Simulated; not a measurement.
# Stacking variants in As

Consider As in the A7 type structure (space group R-3m, No. 166; layered).

```xyz
2
Lattice="1.8805 1.0857 3.5778 -1.8805 1.0857 3.5778 0.0000 -2.1714 3.5778" Properties=species:S:1:pos:R:3 pbc="T T T"
As     0.0000     0.0000     2.4258
As     0.0000     0.0000     8.3078
```

Each stacking is fully relaxed; shifts [u, v] are in units of the layer's in-plane vectors (at 120° in hexagonal layers), while a₁, a₂ are such vectors taken at 60°.

Computed with DFT with r2SCAN+rVV10, PAW potentials and a 500 eV plane-wave cutoff, no spin-orbit coupling.

Notes on the quantities. energy relative to the base: σ→0; to 0.01 eV only: unlike meshes or grids. Where a cell has two unequal gaps, the gap listed is the wider one and the layer repeat distance spans both layers; otherwise the repeat distance is per layer.

```csv
case,gap between layers,volume per atom,energy relative to the base,layer repeat distance
base,–,21.91 Å³,0.00 eV/atom,–
"two layers a cell, second shifted by (a₁+a₂)/3, start P-3m1",___,___,___,___
"one layer a cell, next layer shifted by [0, 0], start P-3m1",3.15 Å,25.15 Å³,0.00 eV/atom,4.51 Å
"one layer a cell, next layer shifted by 2(a₁+a₂)/3, start R-3m",2.30 Å,21.92 Å³,0.00 eV/atom,3.58 Å
"two layers a cell, second turned by 180° and shifted by 2(a₁+a₂)/3, start P6_3/mmc",4.07 Å,29.90 Å³,+0.05 eV/atom,5.45 Å
"one layer a cell, next layer shifted by (a₁+a₂)/3, start R-3m",4.03 Å,29.66 Å³,+0.04 eV/atom,5.40 Å
"two layers a cell, second turned by 180° and shifted by [0, 0], start P6_3mc",2.95 Å,24.34 Å³,0.00 eV/atom,4.31 Å
```

Complete the table.


- two layers a cell, second shifted by (a₁+a₂)/3, start P-3m1, gap between layers: 4.00 Å (the wider of two unequal gaps, where atoms face each other directly)
- two layers a cell, second shifted by (a₁+a₂)/3, start P-3m1, volume per atom: 27.76 Å³
- two layers a cell, second shifted by (a₁+a₂)/3, start P-3m1, energy relative to the base: +0.03 eV/atom
- two layers a cell, second shifted by (a₁+a₂)/3, start P-3m1, layer repeat distance: 10.01 Å (the whole two-layer cell)

Stability against distortions to lower symmetry was not tested.
